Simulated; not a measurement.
Start from KTaO3 in the cubic perovskite structure (space group Pm-3m, No. 221; a = 4.0232 Å). Axes: x, y, z lie along the cube axes.

(Cell as relaxed with PBE.)

Levels (PAW, earlier PAW set): PBE (420 eV, spin-orbit coupling left out); r2SCAN (500 eV, no spin-orbit coupling).

Each level relaxes its own structure.

```
base                      PBE    r2SCAN
-------------------  --------  --------
volume per atom      13.02 Å³  12.70 Å³
lattice parameter a   4.023 Å   3.989 Å
band gap              2.17 eV   2.64 eV
```

One thing is altered: tensor shear ε_xy = −0.40 % (engineering shear γ = -0.0080), atoms relaxed at fixed cell.

```json
[
 {"quantity": "smallest direct gap", "PBE": "2.78 eV", "r2SCAN": "…"},
 {"quantity": "band gap", "PBE": "2.16 eV", "r2SCAN": "…"},
 {"quantity": "pressure (mean of the normal stresses, compression positive)", "PBE": "0.01 GPa", "r2SCAN": "…"},
 {"quantity": "shift of the gap caused by the change", "PBE": "-0.01 eV", "r2SCAN": "…"}
]
```

Given the PBE results, estimate those of r2SCAN.


- smallest direct gap, r2SCAN: 3.27 eV
- band gap, r2SCAN: 2.63 eV
- pressure (mean of the normal stresses, compression positive), r2SCAN: 0.01 GPa
- shift of the gap caused by the change, r2SCAN: -0.02 eV

PBE's smallest direct gap lies 0.49 eV below r2SCAN's; PBE's band gap lies 0.47 eV below r2SCAN's; the two agree on the pressure. Neither level is exact; r2SCAN is the comparison here, not a measurement.

With Ta present, leaving out spin-orbit coupling can change the band edges. The cells carry an imposed strain or load. No phonon test of stability was made.
